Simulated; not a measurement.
Consider a (001) superlattice of 6 double layers of CdS and 6 of HgSe (both in the zinc blende type), in-plane lattice that of HgSe; the cell holds Cd6S6Hg6Se6; its two interfaces are unlike, and offsets are their mean (CdS held in this type, which need not be the stable form).

Computed with PBE (plane waves to 420 eV, PAW). Scalar-relativistic, without spin–orbit coupling; with elements this heavy it can move edges by tenths of an eV. Its k-point mesh 7×7×1, Fermi–Dirac width 0.01 eV.

**Question.** Predict its period and gap.

**Answer.** The period is 35.05 Å and the in-plane lattice vector comes out as 4.428 Å. The strain of bulk CdS held on this lattice, in plane and along the normal is +5.68 %, then -8.52 %. The PBE gap of the superlattice over the mesh and listed points off it is under 0.05 eV.
